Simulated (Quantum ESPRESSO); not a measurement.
A working Quantum ESPRESSO input for a sheet of ZrSe2 (3 atoms in the cell) (DFT, PBE, plane waves, GBRV 1.5 ultrasoft (PBE) pseudopotentials):

```fortran
&control
  calculation = 'scf'
  outdir = './work'
  pseudo_dir = './'
  verbosity = 'high'
  tprnfor = .true.
  tstress = .true.
/
&system
  ibrav = 0
  celldm(1) = 7.363282451
  nat = 3
  ntyp = 2
  ecutwfc = 40
  ecutrho = 320
  occupations = 'smearing'
  smearing = 'mp'
  degauss = 0.0073499
/
&electrons
  conv_thr = 1.0d-10
  mixing_beta = 0.4
/
ATOMIC_SPECIES
Zr    91.2240  zr_pbe_v1.uspp.F.UPF
Se    78.9710  se_pbe_v1.uspp.F.UPF
ATOMIC_POSITIONS crystal
Zr    0.000000000    0.000000000    0.500000000
Se    0.333333333    0.666666667    0.590640000
Se    0.666666667    0.333333333    0.409360000
K_POINTS automatic
7 7 1  0 0 0
CELL_PARAMETERS alat
   1.000000000     0.000000000     0.000000000
  -0.500000000     0.866025404     0.000000000
   0.000000000     0.000000000     4.388541562
```

The run converged in 11 iterations: free energy E − TS -2539.5483 eV; top of the valence band (on the code's own zero) -1.37 eV; gap on the k-point mesh 0.78 eV; pressure averaged over the cell with its vacuum -0.87 GPa; largest force (vector length) 0.117 eV/Å. Each of these slips is then made, one at a time:

(1)
```diff
-  ntyp = 2
+  ntyp = 3
```

(2)
```diff
-Zr    91.2240  zr_pbe_v1.uspp.F.UPF
-Se    78.9710  se_pbe_v1.uspp.F.UPF
+Zr    91.2240  se_pbe_v1.uspp.F.UPF
+Se    78.9710  zr_pbe_v1.uspp.F.UPF
-Zr    0.000000000    0.000000000    0.500000000
-Se    0.333333333    0.666666667    0.590640000
-Se    0.666666667    0.333333333    0.409360000
+Zr  0.000000000    0.000000000    0.500000000
+Se  0.333333333    0.666666667    0.590640000
+Se  0.666666667    0.333333333    0.409360000
```

(3)
```diff
+  electron_maxstep = 2
```

Problem. What happens in each case?

Solution. 
(1) A species count that does not match the list of species. The program stopped before any SCF iteration.
```
Error in routine  card_atomic_species (5010):
cannot read atomic specie from: ATOMIC_POSITIONS crystal
```

(2) Potential files assigned to the wrong elements. The run converged in 14 iterations without an error; against the sound input the largest force goes from 0.117 to 1.308 eV/Å and no clean gap remains on the mesh (levels overlap or are partly filled), against 0.78 eV before.

(3) An iteration limit that is too low. The run ended unconverged after 2 iterations.

The starting cell was generated: these elements placed on a structure prototype, without a prior relaxation; it need not be a known phase or ordering of this composition. Its lattice was rescaled in the plane by a random factor within 2.5 % of one.

Left out of this page: 4 runs of the series outside the window shown, repeating another row's setting, or not comparable.
